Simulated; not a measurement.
Total energies of slabs of the (110) face of bcc Nb (7.751 Å² a face), relaxed in the 1x1 cell at growing thickness on one mesh; they count from the potentials' own zero. For a series of one composition E(N) = N·e + 2γA once the faces are apart.

All values below come from PBE (plane waves to 420 eV, PAW).

| slab | atoms N | E (eV) |
|---|---|---|
| 2 atoms | 2 | -9102.532 |
| 3 atoms | 3 | -13654.811 |
| 4 atoms | 4 | -18207.129 |
| 5 atoms | 5 | -22759.397 |
| 6 atoms | 6 | -27311.681 |
| 7 atoms | 7 | -31863.974 |
| 8 atoms | 8 | ? |
| 10 atoms | 10 | -45520.815 |

Q: Fit a straight line y = a·x + b by least squares to the 7 complete rows (x: atoms N; y: E (eV)).

A: the means are x̄ = 5.2857143 and ȳ = -24060.04843; Σ(x − x̄)² = 43.429 and Σ(x − x̄)(y − ȳ) = -197699.260, so a = -4552.28560 and b = ȳ − a·x̄ = 2.0326. The largest residual is 0.0192. The slope is the bulk energy an atom on this mesh, and γ = b/2A = 2.10 J/m² (1 eV/Å² = 16.02 J/m²); the thickest slab against a separate bulk run gives 2.08 J/m².

Q: What does the line predict for the withheld row, 8 atoms, and what did the calculation give?

A: the line gives -36416.252; the calculation gave -36416.257, a miss of -0.005, of the size of the fitted rows' scatter and rounding.
